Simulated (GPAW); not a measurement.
```
Al2CdS4
1.0
   -2.79486     2.79486     5.08607
    2.79486    -2.79486     5.08607
    2.79486     2.79486    -5.08607
Al Cd S
2 1 4
Direct
  0.75000   0.25000   0.50000
  0.50000   0.50000   0.00000
  0.00000   0.00000   0.00000
  0.60110   0.14559   0.01519
  0.85441   0.86960   0.45551
  0.13040   0.58591   0.98481
  0.41409   0.39890   0.54449
```

Level of theory: LDA (Perdew-Wang 92), GPAW PAW datasets LDA (gpaw-data 1.0.1) (plane waves; GPAW).

The set-up and first iterations of a GPAW log for Al₂CdS₄ (I-4, 7 atoms in the cell):

```
Input parameters:
  convergence: {bands: -2}
  kpts: {gamma: True,
         size: (6, 6, 6)}
  maxiter: 150
  mode: {ecut: 550.0,
         name: pw}
  nbands: -4
  occupations: {name: fixed-uniform}
  symmetry: {symmorphic: False,
             tolerance: 0.0005}

species:
  Al:
    name: Aluminium
    Z: 13.0
    valence: 3
    core: 10
    charge: 0.0
    file: Al.LDA.gz

    # Using partial waves for Al as LCAO basis

  Cd:
    name: Cadmium
    Z: 48.0
    valence: 12
    core: 36
    charge: 0.0
    file: Cd.LDA.gz

    # Using partial waves for Cd as LCAO basis

  S:
    name: Sulfur
    Z: 16.0
    valence: 6
    core: 10
    charge: 0.0
    file: S.LDA.gz

    # Using partial waves for S as LCAO basis

Reference energy: -208491.145040  # eV

Spin-paired calculation

Convergence criteria:
 Maximum [total energy] change in last 3 cyles: 0.0005 eV / valence electron
   [... lines left out ...]
  old densities: 5
  Damping of long wavelength oscillations: 50

Hamiltonian:
  XC and Coulomb potentials evaluated on a 70*70*70 grid
  External potential:
    NoExternalPotential

Number of atoms: 7
Number of atomic orbitals: 33
Number of bands in calculation: 25
Number of valence electrons: 42
Bands to converge: 23

Density initialized from atomic densities
  25 bands from LCAO basis set

Atomic positions and initial magnetic moments

Positions:
   0 Al     0.000000    2.794855    2.543035    ( 0.0000,  0.0000,  0.0000)
   1 Al     0.000000    0.000000    5.086070    ( 0.0000,  0.0000,  0.0000)
   2 Cd     0.000000    0.000000    0.000000    ( 0.0000,  0.0000,  0.0000)
   3 S     -1.230631    1.315538    3.720460    ( 0.0000,  0.0000,  0.0000)
   4 S      1.315538    1.230631    6.451680    ( 0.0000,  0.0000,  0.0000)
   5 S      4.025486    1.479317   -1.365610    ( 0.0000,  0.0000,  0.0000)
   6 S      1.479317    1.564224    1.365610    ( 0.0000,  0.0000,  0.0000)

Unit cell:
           periodic     x           y           z      points  spacing
  1. axis:    yes   -2.794855    2.794855    5.086070    35     0.1400
  2. axis:    yes    2.794855   -2.794855    5.086070    35     0.1400
  3. axis:    yes    2.794855    2.794855   -5.086070    35     0.1129

  Lengths:   6.441315   6.441315   6.441315
  Angles:  128.569983 128.569983  75.703481

Effective grid spacing dv^(1/3) = 0.1548
     iter     time        total  log10-change:
                         energy   eigst   dens
iter:   1 --:--:--   -37.008673   +0.24
iter:   2 --:--:--   -36.770326   -0.74  -0.97
iter:   3 --:--:--   -35.697733   -1.13  -1.00
iter:   4 --:--:--   -35.576752   -1.33  -1.23
iter:   5 --:--:--   -35.637731   -1.57  -1.42
iter:   6 --:--:--   -35.536136   -2.15  -1.79
iter:   7 --:--:--   -35.566376   -2.65  -2.11
iter:   8 --:--:--   -35.505395   -2.11  -1.98
iter:   9 --:--:--   -35.506779   -2.96  -2.85
iter:  10 --:--:--   -35.511100c  -3.15  -2.78
iter:  11 --:--:--   -35.510534c  -3.64  -2.50
iter:  12 --:--:--   -35.507687c  -3.67  -2.52
iter:  13 --:--:--   -35.505542c  -3.41  -2.67
iter:  14 --:--:--   -35.506098c  -3.99  -3.07
iter:  15 --:--:--   -35.505569c  -4.27  -2.98
iter:  16 --:--:--   -35.505585c  -4.32  -3.35
iter:  17 --:--:--   -35.505526c  -4.72  -3.57
iter:  18 --:--:--   -35.505522c  -5.06  -3.73
iter:  19 --:--:--   -35.505520c  -5.33  -4.04c
iter:  20 --:--:--   -35.505524c  -5.35  -4.06c
```

Question: Will this run converge, and how will it end?

Answer: The run converged in 30 iterations. Its thresholds were met; that alone does not show that basis and mesh suffice. It ends on: free energy E − TS (from the program's reference atoms) -35.5055 eV; top of the valence band (on the code's own zero) 2.62 eV; gap on the k-point mesh 2.57 eV; pressure -2.50 GPa; largest force (vector length) 0.233 eV/Å. The log goes on:

```
iter:  21 --:--:--   -35.505518c  -5.52  -3.89
iter:  22 --:--:--   -35.505517c  -5.87  -4.24c
iter:  23 --:--:--   -35.505517c  -6.12  -4.54c
iter:  24 --:--:--   -35.505517c  -6.23  -4.54c
iter:  25 --:--:--   -35.505517c  -6.48  -4.57c
iter:  26 --:--:--   -35.505517c  -6.72  -5.07c
iter:  27 --:--:--   -35.505517c  -6.85  -4.86c
iter:  28 --:--:--   -35.505517c  -7.13  -5.47c
iter:  29 --:--:--   -35.505517c  -7.27  -5.64c
iter:  30 --:--:--   -35.505517c  -7.47c -5.32c
Converged after 30 iterations.

Dipole moment: (-0.580231, 0.580231, 0.000000) |e|*Ang

Energy contributions relative to reference atoms: (reference = -208491.145040)

Kinetic:        +43.129864
Potential:      -40.375508
External:        +0.000000
XC:             -38.533074
Entropy (-ST):   +0.000000
Local:           +0.273202
SIC:             +0.000000
--------------------------
Free energy:    -35.505517
Extrapolated:   -35.505517

Showing only first 2 kpts
 Kpt  Band  Eigenvalues  Occupancy
  0    19      2.51570    2.00000
  0    20      2.54006    2.00000
  0    21      5.18889    0.00000
  0    22      5.98246    0.00000

  1    19      2.35165    2.00000
  1    20      2.48815    2.00000
  1    21      5.91295    0.00000
  1    22      6.56655    0.00000

Fermi level: 3.90427

Gap: 2.569 eV
Transition (v -> c):
  (s=0, k=5, n=20, [0.33, -0.33, -0.17]) -> (s=0, k=0, n=21, [0.00, 0.00, 0.00])
Direct/indirect transitions are different
Direct gap: 2.649 eV
   [... lines left out ...]

Forces in eV/Ang:
  0 Al    0.00000    0.00000    0.00000
  1 Al    0.00000    0.00000    0.00000
  2 Cd    0.00000    0.00000    0.00000
  3 S    -0.18307    0.12300    0.07444
  4 S     0.12300    0.18307   -0.07444
  5 S     0.18307   -0.12300    0.07444
  6 S    -0.12300   -0.18307   -0.07444

Stress tensor:
     0.016127     0.000000     0.000000
     0.000000     0.016127    -0.000000
     0.000000    -0.000000     0.014553
Stress (GPa, Voigt): [ 2.5839  2.5839  2.3317 -0.      0.      0.    ]
```

For comparison: a first run (DFT PBEsol, plane waves, GPAW PAW datasets PBEsol (made by gpaw-setup)) was changed to give this one (xc: PBEsol → LDA; potentials: GPAW PAW datasets LDA (gpaw-data 1.0.1)), and from it to this one the pressure goes from -0.51 to -2.50 GPa, the largest force moves little (0.234 to 0.233 eV/Å) and the gap on the mesh goes from 2.691 to 2.569 eV.

The starting cell comes from a database of computed structures (which also holds hypothetical and non-ambient phases and stackings), without a prior relaxation at this level.

The run was DFT LDA (Perdew-Wang 92), plane waves, GPAW PAW datasets LDA (gpaw-data 1.0.1). Main settings of its input:

```
key                          value
-------------------  -------------
mode                            pw
ecut                        550 eV
xc                             LDA
kpts                         6 6 6
mesh shift (steps)           0 0 0
occupations.name     fixed-uniform
nbands                          -4
convergence.bands               -2
symmetry.symmorphic          false
symmetry.tolerance          0.0005
maxiter                        150
```
